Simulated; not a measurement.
**Response to strain in Ga2O3**

The reference is Ga2O3 in the corundum structure (space group R-3c, No. 167; a = 5.000 Å, c = 13.449 Å (hexagonal axes)). Axes: x lies along a and z along c of the hexagonal cell.

Strains are applied to the cell and any free atomic positions relax.

The values are results of PBEsol, PAW, 420 eV (no SOC), not measurements.

Notes on the quantities. energy relative to the base: free energy F.

```json
[
 {"uniaxial strain ε_zz (%)": "0", "energy relative to the base (meV/atom)": "0.0"},
 {"uniaxial strain ε_zz (%)": "0.75", "energy relative to the base (meV/atom)": "0.6"},
 {"uniaxial strain ε_zz (%)": "1.5", "energy relative to the base (meV/atom)": "?"},
 {"uniaxial strain ε_zz (%)": "2.25", "energy relative to the base (meV/atom)": "5.2"},
 {"uniaxial strain ε_zz (%)": "3", "energy relative to the base (meV/atom)": "9.2"}
]
```

Problem. Fit ΔE = Aε² + Bε³ (ε in %) to the rows shown and predict the withheld row.

Solution. Least squares on the printed values gives A = 1.05 and B = -0.0082 meV/atom (largest residual 0.0 meV/atom); this predicts 2.3 meV/atom, and the run gives 2.3 meV/atom, in agreement.

No phonon test of stability was made.
